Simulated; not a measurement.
Here is the system:

End structure of a constructed model of the (111)A surface of zinc-blende InP, In-terminated, 2x2 O adatom at T4 (bottom of the slab: 3 H on 4 bottom sites):

```xyz
36
Lattice="8.4287 0.0000 0.0000 -4.2144 7.2995 0.0000 0.0000 0.0000 30.0000" Properties=species:S:1:pos:R:3 pbc="T T T"
P      0.0279    -0.0164     9.8190
P      4.1843    -0.0170     9.8176
P     -2.1064     3.6808     9.8148
P      2.1041     3.6490     9.3026
In     2.1066     1.4049    10.5017
In     6.3196     1.2158    10.5220
In     0.1615     4.7721    10.5032
In     4.0515     4.7704    10.4938
P      2.1072     1.2166    13.0845
P      6.3215     1.2166    13.0845
P      0.0000     4.8663    13.0845
P      4.2144     4.8663    13.0845
In     0.0000     2.4332    13.9447
In     4.2144     2.4332    13.9447
In    -2.1072     6.0829    13.9447
In     2.1072     6.0829    13.9447
P     -0.0220     2.4410    16.5360
P      4.2072     2.3816    16.5358
P     -2.0674     6.1146    16.5346
P      2.0573     6.1113    16.5055
In    -0.0144    -0.0349    17.3119
In     4.2075     0.0055    17.6512
In    -2.1600     3.6787    17.3659
In     2.1274     3.6756    17.3065
P     -0.0815    -0.2384    19.9228
P      4.0571     0.0887    20.6673
P     -2.2728     3.7434    19.9919
P      2.2705     3.8351    19.9188
In     1.6824     1.4591    20.3366
In     6.3069     1.2297    20.1662
In    -0.0203     4.8684    20.1680
In     4.2346     4.8495    21.7962
H     -0.0258     0.0135     8.3943
H      4.2372     0.0149     8.3930
H     -2.1082     3.6195     8.3901
O      3.0943     0.6443    21.8238
```

Model: 36-atom slab, 13.6 Å thick at the start with caps and adatoms (thin: gaps and levels are the slab's own), 3x3x1 mesh, Fermi-Dirac 0.025 eV, dipole correction, 8 atoms held, the rest relaxed; no symmetry held; spin-polarised, no spin-orbit, no U. The slab shows no gap on its mesh. The starting moment vanished. In PBE it is, or lies within 0.01 eV a 1x1 cell of, the lowest of the 2 structures of its composition computed so far; subsurface sites and larger cells were not tried.

Task: What work function of the top face does PBE run with an electronic-structure code give?

Result: 4.15 eV
